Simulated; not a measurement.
Take PbTe in the rock salt structure (space group Fm-3m, No. 225; a = 6.442 Å) as the base.

The other end (x = 1) is SnTe in the rock salt structure (space group Fm-3m, No. 225): 31.09 Å³/atom, gap 0.16 eV.

Computed with PBEsol, scalar-relativistic without spin-orbit coupling, earlier PAW set.

Sn replaces a fraction x of Pb; each row is one arrangement (x, atoms in the cell, starting space group or random), fully relaxed.

One change was made to it. Results:

The band gap becomes zero (base: 0.65 eV); the deviation of the volume from the linear (Vegard-type) interpolation comes out as 0.0 %; the mean first-shell distances amounts to Pb–Te 3.215 Å (end compound 3.221 Å), Sn–Te 3.147 Å (end compound 3.144 Å).

Which change produced these results?
(A) x(Sn) = 0.5, 8 atoms, C2/m
(B) x(Sn) = 0.75, 8 atoms, R-3m
(C) x(Sn) = 0.667, 6 atoms, I4/mmm

B, x(Sn) = 0.75, 8 atoms, R-3m. For comparison, the band gap in the other runs: x(Sn) = 0.667, 6 atoms, I4/mmm gives 0.09 eV; x(Sn) = 0.5, 8 atoms, C2/m gives 0.17 eV.

These are small ordered cells, not random alloys; other orderings at the same x differ. Spin-orbit coupling, missing from the scalar runs, can matter with Pb and Te. Stability against distortions was not tested. The final runs are not spin-polarised. Gaps under 0.05 eV, about the width of the smearing, are given as zero. A zero or small gap of Sn3PbTe4, SnTe, Sn2PbTe3 and SnPbTe2 can be the functional's error rather than a property of the material.
